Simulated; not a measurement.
The reference is Sr in the fcc (Cu type) structure (space group Fm-3m, No. 225; a = 6.100 Å).

The other end (x = 1) is Mg in the fcc (Cu type) structure (space group Fm-3m, No. 225; a model cell, its experimental status unchecked): 22.73 Å³/atom, gap zero; this end may not be an ambient phase.

Computed with r2SCAN, scalar-relativistic without spin-orbit coupling.

Before the change:

- Shortest interatomic distance: 4.313 Å

Modification: Mg replaces 66.7 % of the Sr, ordered in a cell of 3 atoms (starting symmetry I4/mmm) and fully relaxed.

Starting cell:

```
CELL_PARAMETERS angstrom
      0.00000    -2.57307    -2.57307
      0.00000    -2.57307     2.57307
     -7.71920     2.57307     0.00000
ATOMIC_POSITIONS crystal
  Sr 0.00000 0.00000 0.00000
  Mg 0.33333 0.33333 0.66667
  Mg 0.66667 0.66667 0.33333
```

Task: What happens to the deviation of the volume from the linear?

Result: The deviation of the volume from the linear (Vegard-type) interpolation amounts to -6.9 %.

Task: What does the calculation give for the shortest interatomic distance after the change?

Result: The shortest interatomic distance drops by 1.194 Å to 3.119 Å.

Task: How does this affect the mixing energy?

Result: The mixing energy comes out as -0.03 eV/atom (to 0.01 eV only: unlike meshes or grids) (against an end that may be hypothetical).

These are small ordered cells, not random alloys; other orderings at the same x differ. No phonon test of stability was made. Under x(Mg) = 0.667, 3 atoms, I4/mmm the cell changed shape so far that it is another structure. This is not the structure that Mg has at room temperature and ambient pressure.
